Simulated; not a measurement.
The parent structure is CaAlSiH (space group P3m1, No. 156; a cell from a computed database, its experimental status unchecked).

```yaml
crystal:
  lattice:
    - [4.12594, 0.00000, 0.00000]
    - [-2.06297, 3.57317, 0.00000]
    - [0.00000, 0.00000, 4.73132]
  atoms:
    - { symbol: Ca, position: [0.00000, 0.00000, 0.99762] }
    - { symbol: Al, position: [0.66667, 0.33333, 0.45535] }
    - { symbol: Si, position: [0.33333, 0.66667, 0.56461] }
    - { symbol: H, position: [0.66667, 0.33333, 0.08912] }
```

Levels (PAW): r2SCAN (500 eV, no spin-orbit coupling); HSE06 (420 eV, without spin-orbit coupling).

The geometry is relaxed with r2SCAN.

* **r2SCAN lowest conduction level above the VBM at special points**: M 0.64 eV; K 1.15 eV; L 1.45 eV; Γ 2.03 eV

Question: Predict the lowest conduction level above the VBM at special points from HSE06.

Answer: The lowest conduction level above the VBM at special points changes from M 0.64 eV; K 1.15 eV; L 1.45 eV; Γ 2.03 eV to M 0.89 eV; K 1.47 eV; L 1.70 eV; Γ 2.32 eV.

Single points use the geometry relaxed with r2SCAN. The hybrid gap comes from the SCF mesh plus the semilocal run's edge points and a few special points and is an upper bound. The levels and masses belong to the bands next to the band gap. Whether these cells are dynamically stable was not tested.
